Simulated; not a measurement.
The reference is ZrS2 in the CdI2 type structure (space group P-3m1, No. 164; a = 3.578 Å, c = 5.540 Å; layered, stacked along the Cartesian z axis). Axes: x lies along a and z along c of the hexagonal cell.

Level of theory: PBEsol-D3(BJ), PAW, cutoff 420 eV, without spin-orbit coupling.

Before the change:

* **Band gap**: 0.29 eV
* **Smallest direct gap**: 1.22 eV
* **Pressure**: 0.00 GPa

Now apply this change: uniaxial strain ε_zz = +1.00 %, all other strain components held at zero; the atoms relax in the strained cell.

Task: What does the calculation give for the band gap, smallest direct gap and pressure after the change?

Result: The band gap rises by 0.06 eV (0.29 eV → 0.35 eV); the smallest direct gap goes up by 0.05 eV to 1.27 eV; the pressure (mean of the normal stresses, compression positive) goes from zero to -0.28 GPa.

No phonon test of stability was made. The zero or small gap of ZrS2 can change with the level of theory.
